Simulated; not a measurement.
Several settings converged on ScGe (Cmcm, 4 atoms in the cell)

```
CELL_PARAMETERS angstrom
      2.01086    -5.06599     0.00000
      2.01086     5.06599     0.00000
      0.00000     0.00000     3.78627
ATOMIC_POSITIONS crystal
  Sc 0.86301 0.13699 0.75000
  Sc 0.13699 0.86301 0.25000
  Ge 0.58951 0.41049 0.75000
  Ge 0.41049 0.58951 0.25000
```

Base method: LDA (PW92), default PAW files made with PBE (plane waves).

Base settings: basis.ecutwfc = 420 eV; kpoints.mp_grid.grid = 8 8 8; hamiltonian.xc = lda; hamiltonian.pseudopotentials = {kind: paw} (the program's default PAW files); scf.occupations.method = gaussian; scf.occupations.width = 0.1 eV.

Core times come from one kind of shared machine, to one figure; runs under 30 s give none.

**Zone-centre phonons against the cutoff**

In this ladder: phonons.method = dfpt.

The mesh stays at the base's, so the ladder's end is converged at best in this setting alone.

Frequencies are those of the unrelaxed cell, without the LO-TO term of polar crystals.

Only quantities that move along the ladder and can be compared are tabulated.

| basis.ecutwfc | highest zone-centre frequency (cm⁻¹) | lowest optical frequency (cm⁻¹) | core time / last (rough) |
|---|---|---|---|
| 210 eV | 237.9 | 114.3 | 0.4 |
| 250 eV | 248.8 | 105.8 | 0.4 |
| 295 eV | 242.6 | 102.3 | 0.4 |
| 420 eV | 241.8 | 102.8 | 0.6 |
| 630 eV | 241.8 | 102.8 | 1 |

Coarsest basis.ecutwfc that holds the lowest optical frequency within 2 cm⁻¹ of the last step, with all finer ones: 295 eV, at about 0.4 of the last step's time; the step before is off by 3.0 cm⁻¹.

Coarsest basis.ecutwfc that holds the highest zone-centre frequency within 5 cm⁻¹ of the last step, with all finer ones: 295 eV, at about 0.4 of the last step's time; the step before is off by 6.9 cm⁻¹.

**Zone-centre phonons against the mesh**

In this ladder: phonons.method = dfpt.

Frequencies are those of the unrelaxed cell, without the LO-TO term of polar crystals.

Only quantities that move along the ladder and can be compared are tabulated.

```csv
kpoints.mp_grid.grid,highest zone-centre frequency (cm⁻¹),lowest optical frequency (cm⁻¹),core time / last (rough)
3 3 3,236.8,105.6,–
5 5 5,247.0,104.8,0.04
7 7 7,242.8,104.9,0.10
11 11 10,249.7,106.7,0.3
13 13 13,244.4,107.1,1
```

Coarsest kpoints.mp_grid.grid that holds the highest zone-centre frequency within 2 cm⁻¹: not settled: the last two steps still differ by 5.3 cm⁻¹, over half the tolerance, so the ladder does not show it.

Coarsest kpoints.mp_grid.grid that holds the lowest optical frequency within 1 cm⁻¹ of the last step, with all finer ones: 11 11 10, at about 0.3 of the last step's time; the step before is off by 2.2 cm⁻¹.

**The force threshold of a relaxation**

On ScGe (Cm, 4 atoms in the cell): one atom moved by 0.15 angstrom.

In this ladder: relax = atoms.

The mesh stays at the base's, so the ladder's end is converged at best in this setting alone.

Only quantities that move along the ladder and can be compared are tabulated.

| relax.f_tol | largest force left (eV/Å) | relaxation steps | core time / last (rough) |
|---|---|---|---|
| 0.2 eV/Å | 0.0160 | 3 | 0.6 |
| 0.05 eV/Å | 0.0161 | 4 | 0.7 |
| 0.02 eV/Å | 0.0162 | 4 | 0.6 |
| 0.001 eV/Å | 0.0000 | 6 | 1 |

The three looser thresholds all stop with about 0.016 eV/Å left; only the run at 0.001 eV/Å goes on to relax this force away.

On the base run: the starting cell comes from a database of computed structures (which also holds hypothetical and non-ambient phases and stackings), without a prior relaxation at this level. Its lattice was rescaled by up to half a per cent. In the base run, with a pressure of about -6 GPa the cell is away from its equilibrium volume at this level.

Keys are those of the program.
